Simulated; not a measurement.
BN: band gap against strain

BN (zinc blende, F-43m, 5.953 Å³/atom at rest, cube axes along x, y and z) under a strain ε along a cube axis (axis z), the other axes held. PBE in a plane-wave DFT program (PAW, default set), 420 eV, 16×16×16 Γ-centred mesh, Fermi-Dirac smearing 0.05 eV; ions are relaxed within the symmetry of each cell. Gaps are the smallest over the k-mesh and a band path, without spin-orbit coupling; in all rows the valence edge lies at Γ and the conduction edge at about 1.7 Å⁻¹ from Γ.

Here s stands for strain and Eg for gap.

| strain (%) | gap (eV) |
|---|---|
| 0.00 | 4.46 |
| 0.50 | 4.41 |
| 1.00 | 4.36 |
| 1.50 | 4.31 |
| 3.00 | ? |

Q: Fit Eg against s with a straight line, and predict the withheld value at s = 3.00.

A: Means: s 0.75000, Eg 4.385. About the means, the sum of products is -0.12500 and the sum of squares of s is 1.2500; the slope is their ratio. Least squares gives Eg = 4.460 - 0.1000·s. Residuals (row less fit): 0.000, 0.000, 0.000, 0.000; standard error 0.000 (degrees of freedom: 2). Over these rows the gap moves by -10 ± 0.3 eV per unit strain. At the withheld row, Eg = 4.460 - 0.1000 × 3.0 = 4.160 eV. The calculation gives 4.17 eV, 0.010 eV above the prediction (3.4 % of the range of Eg in the table). The row lies outside the fitted rows, so this is an extrapolation. The fitted rows scatter only by rounding.

Rows are the converged runs of the series near zero and its far end; series whose fitted rows scatter by over a few per cent of the range, as at a crossing or softening among them, aren't shown in this form. Most that stay on the fit to the last digits aren't either.
